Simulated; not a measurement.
Cd on the Pb site in orthorhombic CsPbBr3 (start: the Pb site; 80-site cell, 1×2×1 shifted sampling). The numbers are results of PBE, PAW (plane waves to 420 eV) without spin–orbit coupling, not measurements. Total energies of the localised charge states, counted from that of charge 0, and their image corrections (point charge with alignment); the host's valence-band maximum lies at 2.748 eV on the cells' energy zero and its gap is 2.13 eV.

```csv
charge,moment (μB),E − E(first) (eV),correction (eV)
0,not spin-polarised,0.000,0.000
−1,1.0,4.619,0.056
```

Task: Derive the transition levels above the valence-band maximum and say which of them are thermodynamic.

Result: A level is the Fermi energy at which two charges have equal formation energy: ε(q/q′) = [E(q′) + corr(q′) − E(q) − corr(q)] / (q − q′) − E_VBM.
ε(0/−1) = [(4.619 + 0.056) − (0.000 + 0.000)] / 1 − 2.748 = 1.93 eV
Thermodynamic levels at least 0.1 eV inside the gap: (0/−1) at 1.93 eV. They hold to tenths of an eV in this cell, and only without spin–orbit coupling: it strongly lowers the conduction band of lead halides, so a level this close to the band edge may not stay in the gap. Charges with a result: +1, 0, −1. Others weren't obtained, and one of them could lie lower, also by skipping a charge. At charge +1 the carrier sat in host band states, shallow at most. Flagged in the runs: a host whose relaxation on this sampling wasn't shown to rest, a strain field that reaches the edge of the cell.
